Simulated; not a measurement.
## Convergence study of zone-centre phonons against the mesh for HgS (F-43m, 2 atoms in the cell)

```
CELL_PARAMETERS angstrom
      0.00000     2.91038     2.91038
      2.91038     0.00000     2.91038
      2.91038     2.91038     0.00000
ATOMIC_POSITIONS crystal
  Hg 0.00000 0.00000 0.00000
  S  0.25000 0.25000 0.25000
```

Method of the run: PBE (plane waves, PAW).

Base settings: basis.ecutwfc = 420 eV; kpoints.mp_grid.grid = 7 7 7; hamiltonian.xc = pbe; hamiltonian.pseudopotentials = {kind: paw} (the program's default PAW files); scf.occupations.method = fermi_dirac; scf.occupations.width = 0.05 eV.

In this ladder: phonons.method = dfpt.

Frequencies are those of the unrelaxed cell, without the LO-TO term of polar crystals.

Only quantities that move along the ladder and can be compared are tabulated.

The starting cell has typed, rounded lattice constants, without a prior relaxation at this level. Its lattice was rescaled by up to half a per cent. In the base run, with a pressure of about 5 GPa the cell is away from its equilibrium volume at this level. The run gives no clean gap (levels at the Fermi energy touch, overlap or are partly filled at this smearing), which alone does not show that the compound is a metal.

| kpoints.mp_grid.grid | highest zone-centre frequency (cm⁻¹) |
|---|---|
| 3 3 3 | 193.7 |
| 4 4 4 | 189.2 |
| 5 5 5 | 188.2 |
| 6 6 6 | 187.8 |
| 8 8 8 | 187.6 |
| 9 9 9 | 187.5 |
| 12 12 12 | 187.4 |
| 14 14 14 | 187.3 |
| 18 18 18 | 187.2 |
| 22 22 22 | 187.2 |

Coarsest kpoints.mp_grid.grid that holds the highest zone-centre frequency within 5 cm⁻¹ of the last step, with all finer ones: 4 4 4; the step before is off by 6.5 cm⁻¹.

Keys are those of the program.
